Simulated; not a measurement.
**Pd under a change: biaxial strain +1.00 %, plane normal [001], relaxed out of plane**

Base system: Pd in the fcc (Cu type) structure (space group Fm-3m, No. 225; a = 3.9455 Å; relaxed with 0.1 eV smearing). Axes: x, y, z lie along the cube axes.

Modification: biaxial strain +1.00 %, plane normal [001], relaxed out of plane (Cartesian); in-plane vectors clamped, the third vector and the atoms free.

Level of theory: PBE, PAW, 420 eV (no spin-orbit coupling). k-mesh 29×29×29 (Γ-centred); smearing 0.1 eV (Fermi–Dirac).

The volume per atom grows by 0.08 Å³, from 15.35 Å³ to 15.43 Å³ and the energy increases by 1.2 meV/atom. The band gap remains zero and the out-of-plane strain amounts to -1.48 %. The ratio −ε⊥/ε∥ amounts to 1.48 and the mean in-plane stress (compression positive) amounts to -1.2 GPa.

Final structure (turned so that z lies along the plane normal):

```xyz
1
Lattice="2.8178 0.0000 0.0000 0.0000 2.8178 0.0000 1.4089 -1.4089 1.9436" Properties=species:S:1:pos:R:3 pbc="T T T"
Pd     0.0000     0.0000     0.0000
```

Stability against distortions was not tested. All final runs are without spin polarisation.
